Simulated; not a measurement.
Base system: YN in the rock salt structure (space group Fm-3m, No. 225).

```xyz
2
Lattice="0.0000 2.4529 2.4529 2.4529 0.0000 2.4529 2.4529 2.4529 0.0000" Properties=species:S:1:pos:R:3 pbc="T T T"
N      0.0000     0.0000     0.0000
Y      2.4529     2.4529     2.4529
```

Cartesian axes are those of the cell as printed.

Calculations: PBE, PAW, 420 eV (spin-orbit coupling left out).

Before the change:

The valence-band top at Γ is 0.00, 0.00, 0.00 eV and the band gap is 0.21 eV. The smallest direct gap is 0.61 eV.

Now apply this change: a pure shear with ε_xy = ε_yx = -0.0165; the atoms relax in the strained cell.

**Question.** Predict the new stress, energy relative to the base, valence-band top at Γ, band gap and smallest direct gap.

**Answer.** The stress (xx, yy, zz, yz, xz, xy; compression positive) comes out as (0.07, 0.07, -0.10, 0.00, 0.00, 4.09) GPa; the energy rises by 6.2 meV/atom; the valence-band top at Γ (three highest levels, from the VBM) becomes 0.00, -0.08, -0.14 eV (base: 0.00, 0.00, 0.00 eV); the band gap decreases by 0.08 eV (0.21 eV → 0.13 eV); the smallest direct gap shrinks by 0.10 eV (0.61 eV → 0.51 eV).

Stability against distortions was not tested. A zero or small gap of YN can be the functional's error rather than a property of the material.
